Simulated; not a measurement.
The starting structures come from a database of crystals and need not be the phases stable at ambient conditions.

 Where the default PAW files enter, the runs use the earlier of the program's two default sets.

Crystal: Ca(ZnP)2 (P-3m1, not sure to be the ambient phase, 5 atoms a cell, 19.0 Å³ an atom); both levels run on this one cell.

Complex bands along the normal of (001) by the program (plane waves, PAW, no spin-orbit coupling). r2SCAN gives a gap of 1.11 eV and a slowest mid-gap decay of 0.123 1/Å.

What does PBE give on the same cell, and what does that do to the current through 2 nm?

Gap 0.83 eV, κ = 0.102 1/Å. The mid-gap transmission through 2 nm changes by exp(2 × 20 × (0.123 − 0.102)) = a factor of 2.3 against r2SCAN.

The program is a quantum-chemistry and plane-wave code.
